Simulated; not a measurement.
## FeB4: pressure series

Base system: FeB₄ (space group Pnnm, No. 58; a = 4.465 Å, b = 5.261 Å, c = 2.989 Å; non-magnetic).

Cell and atoms are relaxed at each pressure.

All numbers come from plane-wave PAW DFT at the PBEsol level (unnamed code 420 eV), no spin-orbit coupling.

```tsv
pressure (GPa)	volume per atom (Å³/atom)
-2	7.071
0	7.020
0.3	7.013
0.7	7.003
1.5	6.984
3	6.948
5	?
7.5	6.845
10	6.791
```

Q: Fit the third-order Birch–Murnaghan form P(V) = (3B₀/2)[(V₀/V)^(7/3) − (V₀/V)^(5/3)]·[1 + (3/4)(B₀′ − 4)((V₀/V)^(2/3) − 1)] (squares taken in P) to the rows shown and predict the withheld row.

A: Least squares on the printed values gives V₀ = 7.020 Å³/atom, B₀ = 283 GPa, B₀′ = 3.7; this predicts 6.901 Å³/atom, and the run gives 6.901 Å³/atom, in agreement.

Load acts through the strain it causes; cell and atoms are relaxed under it. Stability against distortions was not tested. Competing high-pressure phases were not computed. Seeded moments were not kept for the base. The final runs are not spin-polarised.
